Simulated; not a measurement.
A computed series for NaFeAs: pressure series

The parent structure is NaFeAs (space group P4/nmm, No. 129; a = 3.8624 Å, c = 6.8562 Å; non-magnetic; a cell from a computed database, its experimental status unchecked).

Cell and atoms are relaxed at each pressure.

Calculations: PBEsol (plane waves to 420 eV, PAW, spin-orbit coupling left out).

Notes on the quantities. enthalpy: H = E + PV relative to the base's energy.

```
change                 enthalpy  c/a ratio  lattice parameter a
----------------  -------------  ---------  -------------------
base                          –      1.775              3.862 Å
pressure −2 GPa   -0.22 eV/atom      1.872              3.887 Å
pressure −1 GPa   -0.11 eV/atom      1.799                  [?]
pressure 0.3 GPa  +0.03 eV/atom      1.771              3.858 Å
pressure 0.7 GPa  +0.07 eV/atom      1.765                  [?]
pressure 1.5 GPa  +0.16 eV/atom      1.755              3.842 Å
pressure 3 GPa    +0.31 eV/atom        [?]              3.822 Å
pressure 5 GPa    +0.51 eV/atom      1.731              3.797 Å
pressure 7.5 GPa  +0.75 eV/atom      1.722              3.769 Å
pressure 10 GPa   +0.99 eV/atom      1.717              3.742 Å
```

Problem. What belongs in the blanks?

Solution. 
- pressure −1 GPa, lattice parameter a: 3.876 Å
- pressure 0.7 GPa, lattice parameter a: 3.852 Å
- pressure 3 GPa, c/a ratio: 1.742

Load acts through the strain it causes; cell and atoms are relaxed under it. Whether these cells are dynamically stable was not tested. Competing high-pressure phases were not computed. Seeded moments were not kept for the base. All final runs are without spin polarisation. NaFeAs has a high density of states at the Fermi level and may be magnetic at this level.

The program is an electronic-structure code.
